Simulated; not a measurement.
# YSe, element substitutions

Consider YSe in the rock salt structure (space group Fm-3m, No. 225).

```
CELL_PARAMETERS angstrom
      0.00000     2.88008     2.88008
      2.88008     0.00000     2.88008
      2.88008     2.88008     0.00000
ATOMIC_POSITIONS crystal
  Y  0.50000 0.50000 0.50000
  Se 0.00000 0.00000 0.00000
```

Each row replaces one element on all its sites; cell and atoms are relaxed.

Method: r2SCAN, PAW, 500 eV (scalar-relativistic without spin-orbit coupling).

```
case         density  shortest interatomic distance  band gap
-------  -----------  -----------------------------  --------
base      5.83 g/cm³                        2.880 Å      zero
Se → Pt            ?                              ?      zero
Se → Os  10.07 g/cm³                        2.845 Å      zero
Y → Mg    4.19 g/cm³                              ?         ?
```

Question: What belongs in the blanks?

Answer: 
- Se → Pt, density: 9.99 g/cm³
- Se → Pt, shortest interatomic distance: 2.869 Å
- Y → Mg, shortest interatomic distance: 2.736 Å
- Y → Mg, band gap: 2.48 eV

No phonon test of stability was made. As relaxed here, YPt and YOs are hypothetical phases, not in the database extracts checked. The final runs are not spin-polarised. An odd electron count without spin: YPt, YSe and YOs. YOs has a high density of states at the Fermi level and may be magnetic at this level.
